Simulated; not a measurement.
Consider a 24-atom cell of (Ti,Pb)O2 started in the rutile structure, site fractions Ti 0.500, Pb 0.500, short-range order 0.00 among the nearest mixed sites of the first mixed sublattice (0 is random, a negative value favours unlike neighbours), space group Pmmm at the end, an ordered arrangement that its symmetry holds. Its start:

```yaml
crystal:
  lattice:
    - [4.86778, 4.86778, 0.00000]
    - [-4.86173, 4.86173, 0.00000]
    - [0.00000, 0.00000, 6.42268]
  atoms:
    - { symbol: Ti, position: [0.00000, 0.00000, 0.00000] }
    - { symbol: Pb, position: [0.00000, 0.00000, 0.50000] }
    - { symbol: Ti, position: [0.50000, 0.50000, 0.00000] }
    - { symbol: Pb, position: [0.50000, 0.50000, 0.50000] }
    - { symbol: Pb, position: [0.50000, 0.00000, 0.24144] }
    - { symbol: Pb, position: [0.50000, 0.00000, 0.75856] }
    - { symbol: Ti, position: [0.00000, 0.50000, 0.23572] }
    - { symbol: Ti, position: [0.00000, 0.50000, 0.76428] }
    - { symbol: O, position: [0.28156, 0.00000, 0.00000] }
    - { symbol: O, position: [0.30554, 0.00000, 0.50000] }
    - { symbol: O, position: [0.80975, 0.50000, 0.00000] }
    - { symbol: O, position: [0.82552, 0.50000, 0.50000] }
    - { symbol: O, position: [0.50000, 0.31343, 0.22616] }
    - { symbol: O, position: [0.50000, 0.31343, 0.77384] }
    - { symbol: O, position: [0.00000, 0.79419, 0.22666] }
    - { symbol: O, position: [0.00000, 0.79419, 0.77334] }
    - { symbol: O, position: [0.50000, 0.68657, 0.22616] }
    - { symbol: O, position: [0.50000, 0.68657, 0.77384] }
    - { symbol: O, position: [0.00000, 0.20581, 0.22666] }
    - { symbol: O, position: [0.00000, 0.20581, 0.77334] }
    - { symbol: O, position: [0.71844, 0.00000, 0.00000] }
    - { symbol: O, position: [0.69446, 0.00000, 0.50000] }
    - { symbol: O, position: [0.19025, 0.50000, 0.00000] }
    - { symbol: O, position: [0.17448, 0.50000, 0.50000] }
```

These are PBE (plane waves to 420 eV, PAW) values and carry that method's errors. Spin–orbit coupling is left out; the runs are not spin-polarised; with elements this heavy it can move edges by tenths of an eV. Its k-point mesh 4×4×4, Fermi–Dirac width 0.01 eV.

Question: Predict the alloy's volume, bond lengths and gap.

Answer: 
```
Property                                                                                                                                                                                                                            Result
--------------------------------------------------------  --------------------------------------------------------------------------------------------------------------------------------------------------------------------------------
volume per atom                                                                                                                                                                                                                   12.62 Å³
O–Ti bonds (within 1.22 times the sum of covalent radii)                                                                                                                                      2.017 Å on average, from 1.921 to 2.155 (24)
O–Pb bonds (within 1.22 times the sum of covalent radii)                                                                                                                                      2.172 Å on average, from 2.107 to 2.247 (24)
check of the structure type                               still rutile-like: each Ti and each Pb keeps six O neighbours
PBE gap over the mesh and listed points off it                                                                                                                                                                                     0.41 eV
```
